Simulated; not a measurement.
Start from HfN in the rock salt structure (space group Fm-3m, No. 225; a = 4.548 Å; relaxed with 0.1 eV smearing). Axes: x, y, z lie along the cube axes.

(Cell as relaxed with PBE.)

Levels (PAW): PBE (420 eV, scalar-relativistic without spin-orbit coupling); PBEsol (420 eV, scalar-relativistic without spin-orbit coupling).

Each level relaxes its own structure.

```csv
base,PBE,PBEsol
volume per atom,11.76 Å³,11.40 Å³
lattice parameter a,4.548 Å,4.502 Å
band gap,zero,zero
```

Now apply this change: strain tensor (xx, yy, zz, yz, xz, xy) = (−1.25, −0.32, +3.02, −0.07, −0.18, −0.92) %; the atoms relax in the strained cell.

| quantity | PBE | PBEsol |
|---|---|---|
| energy relative to the base (free energy F) | +19 meV/atom | … |
| stress (xx, yy, zz, yz, xz, xy; compression positive) | (4.7, 0.2, -13.0, 0.2, 0.4, 2.3) GPa | … |
| shortest interatomic distance | 2.246 Å | … |

Q: Predict the PBEsol column.

A: 
- energy relative to the base (free energy F), PBEsol: +20 meV/atom
- stress (xx, yy, zz, yz, xz, xy; compression positive), PBEsol: (5.5, 0.4, -14.5, 0.2, 0.4, 2.4) GPa
- shortest interatomic distance, PBEsol: 2.223 Å

PBE's energy relative to the base lies 1.6 meV/atom below PBEsol's; PBE's shortest interatomic distance lies 0.023 Å above PBEsol's (1.0 %). Neither level is exact; PBEsol is the comparison here, not a measurement.

No phonon test of stability was made. The final runs are not spin-polarised. An odd electron count without spin: HfN.
